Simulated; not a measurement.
Input:

End structure of the (210) surface of zinc-blende AlP in its 1x1 cell (cut with top plane P, bottom plane P), relaxed from an ideal cut (the real face may reconstruct), outermost plane spacing 0.62 Å in the ideal cut (one of several cuts of this face), with 1 P a cell over the bulk's ratio:

```yaml
crystal:
  lattice:
    - [5.50827, 0.00000, 0.00000]
    - [-2.75414, 6.15843, 0.00000]
    - [0.00000, 0.00000, 27.50000]
  atoms:
    - { symbol: P, position: [0.29038, 0.23171, 0.30249] }
    - { symbol: Al, position: [0.36409, 0.56881, 0.33614] }
    - { symbol: P, position: [0.74121, 0.91947, 0.33876] }
    - { symbol: Al, position: [0.58077, 0.18750, 0.36279] }
    - { symbol: P, position: [0.98885, 0.50201, 0.38692] }
    - { symbol: Al, position: [0.90404, 0.81130, 0.40961] }
    - { symbol: P, position: [0.30387, 0.10378, 0.43388] }
    - { symbol: Al, position: [0.19148, 0.39994, 0.45514] }
    - { symbol: P, position: [0.59742, 0.69976, 0.47653] }
    - { symbol: Al, position: [0.50101, 0.99990, 0.49997] }
    - { symbol: P, position: [0.89749, 0.30004, 0.52348] }
    - { symbol: Al, position: [0.79139, 0.59985, 0.54486] }
    - { symbol: P, position: [0.20016, 0.89608, 0.56610] }
    - { symbol: Al, position: [0.09262, 0.18851, 0.59037] }
    - { symbol: P, position: [0.48656, 0.49777, 0.61311] }
    - { symbol: Al, position: [0.39313, 0.81256, 0.63723] }
    - { symbol: P, position: [0.82196, 0.08030, 0.66131] }
    - { symbol: Al, position: [0.79534, 0.43151, 0.66388] }
    - { symbol: P, position: [0.05822, 0.76919, 0.69744] }
```

Model: 19-atom slab, Al9P10, 11.1 Å thick at the start, 5x4x1 mesh, Fermi-Dirac 0.025 eV, dipole correction, all atoms relaxed; no symmetry held; spin-polarised from one start with parallel moments (other orders not tried), ending with about 1.0 μB a cell, a value that depends on the mesh; orders that need a larger cell were not tried, no spin-orbit, no U. The slab shows no gap over 0.04 eV on its mesh.

Q: What ionisation potential (bulk valence edge below the top vacuum level) does PBE run with an electronic-structure code give?

A: 5.65 eV

Q: What is the computed work function of the top face (PBE)?

A: 5.18 eV
